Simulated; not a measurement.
**GaCuSe2, response to strain**

Take GaCuSe₂ in the chalcopyrite structure (space group I-42d, No. 122; a = 5.672 Å, c = 11.263 Å) as the base. Axes: x, y, z lie along a, b, c of the conventional cell.

Strains are applied to the cell and any free atomic positions relax; under biaxial strain the out-of-plane vector relaxes too.

The values are results of PBE, PAW, 420 eV (no SOC), earlier PAW set, not measurements.

Notes on the quantities. pressure: mean of the normal stresses, compression positive; energy relative to the base: free energy F.

| variant | pressure | energy relative to the base | volume per atom |
|---|---|---|---|
| base | 0.0 GPa | 0 meV/atom | 22.65 Å³ |
| biaxial strain −0.62 %, plane normal [001], relaxed out of plane | 0.3 GPa | +0.4 meV/atom | 22.52 Å³ |
| isotropic strain −4.67 % | 12.2 GPa | +100 meV/atom | 19.62 Å³ |
| isotropic strain −3.63 % | 8.7 GPa | +58 meV/atom | 20.27 Å³ |
| uniaxial strain ε_xx = −5.24 % | 3.6 GPa | +17 meV/atom | 21.46 Å³ |
| uniaxial strain ε_yy = −0.81 % | 0.5 GPa | +0.4 meV/atom | 22.46 Å³ |
| uniaxial strain ε_zz = −3.32 % | 2.2 GPa | +6.8 meV/atom | 21.90 Å³ |

No phonon test of stability was made. All final runs are without spin polarisation.
